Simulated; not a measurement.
A user runs the unnamed code on Cd (P-1, 2 atoms in the cell) and asks whether the run is sound. The aim is a self-consistent single point with DFT, PBEsol, plane waves, PAW files made with PBE.

Cell that was meant: a = 2.9585 Å, b = 2.9585 Å, c = 5.8859 Å, α = 90.00°, β = 90.00°, γ = 120.00°.

Part of the input:

Unnamed-code input:
```yaml
  xc: pbesol
  pseudopotentials: { paw: { folder: ./paw }, kind: paw }
scf:
  occupations: { method: fixed }
output:
  forces: true
  eigenvalues: true
```

Log, with long lists cut:

```
WARN basis.ecutwfc = 420 eV, the default
Pseudopotentials: kind: paw
Pseudopotential: Cd, paw, valence charge 20
   [... lines left out ...]
Space group: P-1 (ITA 2), of the structure as read, at distance tolerance 3.5e-5 Å
k-points: 508 of 1014
PAW frozen core: Cd, regenerated for the run's functional, and the local potential with it
Initial density: superposition of atomic densities (chi_scale 0.1, normalization cell)
Initial wavefunctions: pseudopotential atomic-orbital guess
Eigensolver: davidson
Functional: x = pbesol(κ = 0.804, μ = 0.12345679012345678), c = pbesol(β = 0.046)
SCF iter   1: F=—  HF=-16368.022744 eV  |F-HF|=—  |Δ(HF+E_count)|=         —  Δρ=3.38e-2  dr2=5.97e-1  ethr=3.10e-3  ⟨swp⟩=4.0  Hψ=40833  notcnv=0  defer=570
all-band conjugate gradients solve this SCF's bands
   [... lines left out ...]
WARN: the bands overlap at the fill by count (20 filled at each k-point of a channel) …
SCF 1 converged in 7 iterations: F = -16367.843776 eV  dr2 = 8.31e-9
Free energy (F): -16367.843776 eV
Internal energy: -16367.843776 eV  (E = F + TS)
E sigma→0 (E₀):  -16367.843776 eV
Fermi energy:    15.140621 eV
--- Forces (eV/Å), atoms counted from 1 ---
  atom   1  Cd    -0.00412737     0.00216982    -0.00891045
  atom   2  Cd     0.00412737    -0.00216982     0.00891045
--- Stress (GPa, compression-positive) ---
        2.737789       0.035539       0.001467
        0.035539       2.774893      -0.000772
        0.001467      -0.000772      -6.361151
  P = ⅓ Tr σ = -0.2828 GPa (-2.828 kbar)
  The stress holds the Pulay correction. Without it, at fixed plane waves, as pw.x and ABINIT print it: P = -0.3064 GPa
```

Problem. Is anything amiss in this input, and did it matter?

Solution. The run is not sound. The fault is fixed (insulator-type) occupations in a metal. A metal has bands that cross the Fermi level, so filling the same number of bands at every k-point puts electrons into the wrong states. To fix it, use a smearing (or tetrahedra) with enough empty bands. The run converged in 7 iterations without an error; against the sound input the free energy goes up by 194 meV/atom, the pressure goes from -2.20 to -0.28 GPa and the largest force goes from 0.017 to 0.010 eV/Å. The full log also holds (shortened here): “WARN: iter 1: σ=0 fill of 20 bands saw a band overlap (occupied 15.2545 eV > unoccupied 10.8910 eV) — on an unconverged iterate often a transient of an (band_overlap_at_count)”.

An input that runs soundly differs in these lines (not the only fix; some lines may just follow from the change or write a value another way):
```diff
-  occupations: { method: fixed }
+  occupations: { method: cold, width: 0.01 Ry }
```

With that input, the run converged in 7 iterations: free energy E − TS (on the zero of these files) -16368.2318 eV; Fermi level (on the code's own zero) 13.74 eV; pressure -2.20 GPa; largest force (vector length) 0.017 eV/Å (DFT, PBEsol, plane waves, PAW files made with PBE).

On the sound input: the starting cell comes from a database of computed structures (which also holds hypothetical and non-ambient phases and stackings), without a prior relaxation at this level. Its atoms were displaced at random from the sites of space group no. 194. The unnamed code's pressure includes its estimate of the finite-basis (Pulay) stress.
